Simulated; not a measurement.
Take BaTiO3 in the cubic perovskite structure (space group Pm-3m, No. 221; a = 3.994 Å) as the base.

The other end (x = 1) is BaZrO3 in the cubic perovskite structure (space group Pm-3m, No. 221): 14.87 Å³/atom, gap 3.74 eV.

Level of theory: r2SCAN (PAW, scalar-relativistic without spin-orbit coupling), earlier PAW set.

For the base:

```
Quantity    Value
--------  -------
Band gap  2.18 eV
```

Now apply this change: Zr replaces 50.0 % of the Ti, ordered in a cell of 10 atoms (starting symmetry P4/mmm) and fully relaxed.

Tabulated Pauling electronegativity and covalent radius: Ti 1.54, 1.60 Å; Zr 1.33, 1.75 Å.

Starting cell:

```
CELL_PARAMETERS angstrom
     -4.10227     0.00000     0.00000
      0.00000    -4.10227     0.00000
      0.00000     0.00000     8.20453
ATOMIC_POSITIONS crystal
  Ba 0.00000 0.00000 0.00000
  Ba 0.00000 0.00000 0.50000
  Zr 0.50000 0.50000 0.25000
  Ti 0.50000 0.50000 0.75000
  O  0.00000 0.50000 0.25000
  O  0.00000 0.50000 0.75000
  O  0.50000 0.50000 0.00000
  O  0.50000 0.50000 0.50000
  O  0.50000 0.00000 0.25000
  O  0.50000 0.00000 0.75000
```

Q: Estimate the effect on the mixing energy and band gap.

A: The mixing energy amounts to +14 meV/atom; the band gap grows by 0.046 eV, from 2.18 eV to 2.22 eV.

Each cell is one ordered arrangement of few atoms, which overstates ordering effects compared with a random alloy. Stability against distortions was not tested. All final runs are without spin polarisation. Many cubic perovskites are stable only at high temperature; tilts and polar distortions were not tested. This is not the structure that BaTiO3 has at room temperature and ambient pressure.
